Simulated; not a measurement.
**Carrier doping in HfO2**

The parent structure is HfO₂ (space group P4_2/nmc, No. 137; a = 3.6048 Å, c = 5.2650 Å).

Carriers are added at fixed cell with a uniform background; the Fermi–Dirac width is that of 300 K.

All numbers come from PBE (plane waves to 420 eV, PAW, scalar-relativistic without spin-orbit coupling), earlier PAW set.

Candidates:
(a) holes 7.0×10^21 cm⁻³
(b) holes 1.0×10^22 cm⁻³
(c) holes 2.0×10^22 cm⁻³
(d) electrons 3.0×10^21 cm⁻³

Notes on the quantities. Fermi level from band edge: Fermi level relative to the doped band's edge (positive inside the band; to 0.05 eV).

**Question.** Order them by Fermi level from band edge, highest first.

**Answer.** (c) holes 2.0×10^22 cm⁻³ (+0.70 eV), (b) holes 1.0×10^22 cm⁻³ (+0.55 eV), (d) electrons 3.0×10^21 cm⁻³ (+0.40 eV), (a) holes 7.0×10^21 cm⁻³ (+0.15 eV)

Carriers are added with a uniform compensating background; total energy and stress of such cells depend on the potential's zero and are not compared; many-body gap narrowing is missing at this level. Whether these cells are dynamically stable was not tested. This is not the structure that HfO2 has at room temperature and ambient pressure.

The program is a code for electronic structure.
